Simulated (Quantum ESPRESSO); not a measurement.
# Several settings converged on a (100) slab of TiB2 (cut from a parent of space group no. 191; 6 atoms in the cell)

```xyz
6
Lattice="3.0149 0.0000 0.0000 0.0000 3.2138 0.0000 0.0000 0.0000 18.3515" Properties=species:S:1:pos:R:3 pbc="T T T"
Ti     0.7537     0.0000     7.8703
B      2.2611     1.6069     7.0000
B      2.2611     1.6069     8.7406
Ti     2.2611     0.0000    10.4812
B      0.7537     1.6069     9.6109
B      0.7537     1.6069    11.3515
```

Base method: PBE, PseudoDojo standard norm-conserving (PBE) pseudopotentials (plane waves; Quantum ESPRESSO 7.5).

Base settings: ecutwfc = 85 Ry; occupations = smearing; smearing = fd; degauss = 0.0073499 Ry; potentials = {Ti: Ti.upf, B: B.upf}; K_POINTS = automatic 5 5 1 0 0 0; conv_thr = 1e-09 Ry; mixing_beta = 0.2.

The count of work is k-points × plane waves × bands × iterations; it is no time. Core times come from one kind of shared machine, to one figure; runs under 30 s give none.

**The vacuum**

The mesh stays at the base's, so the ladder's end is converged at best in this setting alone.

Only quantities that move along the ladder and can be compared are tabulated.

```tsv
vacuum between outermost atoms (Å)	free energy less the last step's (meV/atom)	largest difference of a force vector from the last step's (eV/Å)	count of work / last	core time / last (rough)
3.0	-1.34	0.293	0.21	0.10
5.0	-2.44	0.024	0.24	–
14.0	0.01	0.000	0.51	0.4
30.0	0.00	0.000	1.0	1
```

Smallest vacuum between outermost atoms (Å) that holds the free energy within 1 meV/atom of the last step, with all finer ones: 14.0, at about 0.4 of the last step's time; the step before is off by 2.4 meV/atom.

Smallest vacuum between outermost atoms (Å) that holds the forces within 0.02 eV/Å of the last step, with all finer ones: 14.0, at about 0.4 of the last step's time; the step before is off by 0.024 eV/Å.

**The k-point mesh**

Only quantities that move along the ladder and can be compared are tabulated.

| K_POINTS | free energy less the last step's (meV/atom) | largest difference of a force vector from the last step's (eV/Å) | count of work / last | core time / last (rough) |
|---|---|---|---|---|
| automatic 2 2 1 0 0 0 | 130.17 | 0.414 | 0.13 | 0.09 |
| automatic 3 3 1 0 0 0 | 2.91 | 0.301 | 0.11 | 0.08 |
| automatic 5 5 1 0 0 0 | -4.47 | 0.108 | 0.26 | 0.4 |
| automatic 11 10 1 0 0 0 | 0.00 | 0.000 | 1.0 | 1 |

Coarsest K_POINTS that holds the free energy within 5 meV/atom: not settled: the last two steps still differ by 4.5 meV/atom, over half the tolerance, so the ladder does not show it.

Coarsest K_POINTS that holds the forces within 0.02 eV/Å: not settled: the last two steps still differ by 0.11 eV/Å, over half the tolerance, so the ladder does not show it.

**The plane-wave cutoff**

The mesh stays at the base's, so the ladder's end is converged at best in this setting alone.

Only quantities that move along the ladder and can be compared are tabulated.

```csv
ecutwfc,free energy less the last step's (meV/atom),largest difference of a force vector from the last step's (eV/Å),count of work / last
42 Ry,698.19,0.220,0.12
59 Ry,41.28,0.028,0.16
85 Ry,0.49,0.000,0.34
170 Ry,0.00,0.000,1.0
```

Coarsest ecutwfc that holds the forces within 0.005 eV/Å of the last step, with all finer ones: 85 Ry, at 0.34 of the last step's count of work; the step before is off by 0.028 eV/Å.

Coarsest ecutwfc that holds the free energy within 1 meV/atom of the last step, with all finer ones: 85 Ry, at 0.34 of the last step's count of work; the step before is off by 41 meV/atom.

On the base run: the starting cell has typed, rounded lattice constants, without a prior relaxation at this level. The slab is cut from that crystal, and its faces are unrelaxed. Its lattice was rescaled by up to half a per cent. Spin polarisation is off. In the base run, forces exceed 1 eV/Å. Without a gap this mesh is coarse (it stands for a supercell whose shortest in-plane vector is 15 Å).
